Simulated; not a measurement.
MgS (model structure, started from the HgTe type, Fm-3m, No. 225, 6 atoms in the cell), treated with dielectric-dependent PBEsol hybrid (PAW).

Numerical settings: plane-wave cutoff 460 eV, 9×9×4 k mesh (along the axes of the cell as run), Fermi–Dirac smearing 0.01 eV, exact-exchange fraction 0.181 as found, scalar-relativistic PAW data made under PBE.

The cell is the one relaxed with PBEsol. Conventional cell: a = 5.1820 Å, b = 5.1820 Å, c = 5.1820 Å, α = 90.00°, β = 90.00°, γ = 90.00°.

```xyz
6
Lattice="3.6642 0.0000 0.0000 -1.8321 3.1733 0.0000 0.0000 0.0000 8.9755" Properties=species:S:1:pos:R:3 pbc="T T T"
Mg     0.6107     1.0577     0.0000
Mg     2.4428     0.0000     2.9918
Mg    -1.2214     2.1156     5.9837
S      0.6107     1.0578     4.4878
S      2.4428     0.0000     7.4796
S     -1.2214     2.1155     1.4959
```

Problem. List the 15 lowest band energies at Γ of the 6-atom cell above −25 eV (eV, relative to the valence band maximum), grouping those that round alike.

Solution. At Γ: -13.74, -12.74 (×2), -4.21 (×2), -0.52 (×4), 0.00 (×3), 5.00, 5.95 (×2). The 6-atom cell holds three primitive cells of the rocksalt structure, so levels from other k-points of the primitive cell fold onto Γ here.

Note: the run warned that its exchange threshold was loose for the stress; cell and atoms aren't relaxed at this level (pressure -0.7 GPa).

A model structure was made by putting elements into a prototype or built by hand; here it ended with the formula and space group of a phase in our tables.

The program is a first-principles code.
